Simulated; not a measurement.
**Pulling apart wurtzite CdS on a (10-10) plane**

A periodic column of 16 atoms of wurtzite CdS on a (10-10) plane, 14.5 Å high with a cross-section of 28.66 Å², is opened rigidly by δ between two planes (CdS and CdS) that lie 2.42 Å apart in the crystal; no atom relaxes. E is the energy per area over the closed crystal. It reaches 1.11 J/m² at δ = 3.5 Å and 1.136 J/m² at 7 Å, which is taken as W, the work of separation into unrelaxed faces. Rose's binding relation, made for metals, has E = W·[1 - (1 + t)·exp(-t)] with t = δ/λ, so each row gives a t, and t should be a line through zero in δ. At large t a small error in W moves t much: 1 % in W is about 0.05 at t = 3. Computed with PBE (plane waves to 420 eV, PAW). All rows share a 7×4×2 k mesh and Fermi-Dirac smearing of 0.05 eV (energies taken to zero smearing), without spin polarisation or spin-orbit coupling.

```
δ (Å)     t  E (J/m²)
-----  ----  --------
0.30   0.60     0.140
0.45   0.90     0.260
0.60   1.20     0.384
0.80   1.60     0.539
1.00   1.99     0.671
1.70      ?         ?
```

Fit t of the 5 rows that show it with a straight line. With u = δ - 0.63, the rows have u = -0.33000, -0.18000, -0.03000, 0.17000, 0.37000. Means: u 0, t 1.258. About the means, the sum of products is 0.61230 and the sum of squares of u is 0.30800; the slope is their ratio. Least squares gives t = 1.258 + 1.988·u. Residuals (row less fit): -0.002, 0.000, 0.002, 0.004, -0.004; standard error 0.003 (degrees of freedom: 3). The slope gives λ = 0.50 Å, and the line's value at δ = 0 is 0.01, where the relation has zero. The relation's largest opening stress is W/(e·λ) = 1.136/(2.718 × 0.50) × 10 = 8 GPa; the steepest step between computed openings has 8 GPa.

Problem. Predict the withheld t at δ = 1.70 from the fit, and compare with the calculation.

Solution. u = 1.07000, so t = 1.258 + 1.988 × 1.07000 = 3.385. The calculation gives 3.28, 0.105 below the prediction (3.9 % of the range of t in the table). The row lies outside the fitted rows, so this is an extrapolation.

 Openings of 0.15, 1.3, 2.2 and 2.8 Å were run too and aren't shown. Only series are tabulated where E rises all the way to W of 0.6 J/m² or more and the shown t lie near a line through zero, so the table doesn't show how often the relation holds.

In energy, the predicted t means E = 1.136 × [1 - (1 + 3.39)·exp(-3.39)] = 0.97 J/m², against 0.95 J/m² from the run.

Each row is one calculation, so residuals can be the form's limits or numerical noise.
